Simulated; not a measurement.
The starting structures come from a database of crystals and need not be the phases stable at ambient conditions.

Crystal: InSe (R3m, not sure to be the ambient phase, 4 atoms a cell, 29.3 Å³ an atom); both levels run on this one cell.

Complex bands along the normal of (001) by the program (plane waves, PAW, no spin-orbit coupling). r2SCAN gives a gap of 0.71 eV and a slowest mid-gap decay of 0.056 1/Å.

Question: What does PBE give on the same cell, and what does that do to the current through 2 nm?

Answer: Gap 0.30 eV, κ = 0.025 1/Å. The mid-gap transmission through 2 nm changes by exp(2 × 20 × (0.056 − 0.025)) = a factor of 3.5 against r2SCAN.

The program is a first-principles code.
